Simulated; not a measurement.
FeCl3 (space group P1, No. 1; antiferromagnetic (moments cancel); made of chains)

```
FeCl3
1.0
    3.66037     0.00000     0.00000
    1.78066     6.96129     0.00000
    0.03428     1.72115     9.54105
Fe Cl
2 6
Direct
  0.04724   0.53420   0.13918
  0.21864   0.17475   0.64847
  0.91042   0.81457   0.19502
  0.31439   0.98243   0.50204
  0.63213   0.35801   0.23332
  0.04467   0.54403   0.91927
  0.74841   0.11083   0.79344
  0.07420   0.47237   0.55136
```

Calculations: PBEsol/PAW, no SOC. Γ-centred 9×5×4 mesh, Fermi–Dirac width 0.05 eV.

The volume per atom comes out as 30.39 Å³ and the density comes out as 2.22 g/cm³. The band gap is 0.69 eV, indirect, Γ → k = (1/3, 0.200, 0) in the run's primitive reciprocal basis and the magnetic state is antiferromagnetic (moments cancel). The total energy comes out as -1908.454 eV/atom (σ→0; compares only within this code and set-up).

Other magnetic orders, which the real material may have, were not ruled out. No phonon test of stability was made. Seeded moments were not kept for the base. No Hubbard U is applied. Where the two band edges lie in opposite spin channels, the gap is a spin-flip gap. No dispersion term is included in the PBEsol runs.
